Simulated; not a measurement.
Band offsets of ZnS less BeSe at a (001) junction, both in the zinc blende type on the lattice of ZnS, plain interfaces, from a 6/6 superlattice relaxed at PBE. Every level ran on that geometry; hybrids on coarser meshes.

Levels used, each named beside its values: PBE (plane waves to 420 eV, PAW); HSE06 (plane waves to 420 eV, PAW). Geometries and values that name no level are of the first. No spin–orbit coupling; PBE gaps are too small against experiment. Its k-point mesh 6×6×1, Fermi–Dirac width 0.01 eV. HSE06 ran on meshes of its own (5×5×4, 5×5×1); its edges and gaps are taken over the mesh and over extra points off it, mostly where PBE has its edges.

```json
[
 {"level": "PBE", "valence offset (eV)": "-0.45", "conduction offset (eV)": "-0.63", "alignment": "type II"},
 {"level": "HSE06 edges, PBE line-up", "valence offset (eV)": "(withheld)", "conduction offset (eV)": "(withheld)", "alignment": "(withheld)"},
 {"level": "HSE06", "valence offset (eV)": "(withheld)", "conduction offset (eV)": "(withheld)", "alignment": "–"}
]
```

**Question.** Complete the blanks.

**Answer.** 
- HSE06 edges, PBE line-up, valence offset (eV): -0.62
- HSE06 edges, PBE line-up, conduction offset (eV): -0.40
- HSE06 edges, PBE line-up, alignment: type II
- HSE06, valence offset (eV): -0.66
- HSE06, conduction offset (eV): -0.44

Against the last row, PBE's valence offset differs by +0.21 eV and its conduction offset by -0.19 eV (PBE less that row).
